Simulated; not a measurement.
**By hand: surface energy of the Pd(111) slab, the mean of its two faces**

This concerns the surface energy of the Pd(111) slab, the mean of its two faces. Reaction: 4 Pd (fcc) → cell A.

A: a slab of Pd (fcc, Fm-3m) cut along (111), 4 atoms, hexagonal cell of 2.79 Å (6.7 Å²), symmetry P-3m1, 6.8 Å thick under 16 Å of vacuum, in-plane vectors held at the crystal's; planes from bottom to top: Pd × 4; all atoms within 0.5 Å of the crystal's sites, so no reconstruction; spin state with PBE: run without spin.

Setting: static, neutral cells (PAW) whose structures rest at the PBE level. The program runs with its default PAW set. Other levels take these structures. The lattices are those relaxed with PBE, so at other levels the solids can be strained, which adds to the spread.

Total energies of the cells in eV, at zero smearing width. They compare only within one column; the weights balance every element.

| cell | atoms | weight | r2SCAN+D4 | PBEsol |
|---|---|---|---|---|
| A: Pd(111) slab | 4 | +1 | -27942.10223 | -27625.06255 |
| Pd (fcc) | 1 | −4 | -6985.89554 | -6906.62319 |

r2SCAN+D4: (-27942.10223) − 4 × (-6985.89554) = 1.4799 eV; dividing by 2 × 6.741 Å² and converting at 16.022 J/m² per eV/Å² gives 1.76 J/m².

PBEsol: (-27625.06255) − 4 × (-6906.62319) = 1.4302 eV; dividing by 2 × 6.741 Å² and converting at 16.022 J/m² per eV/Å² gives 1.70 J/m².
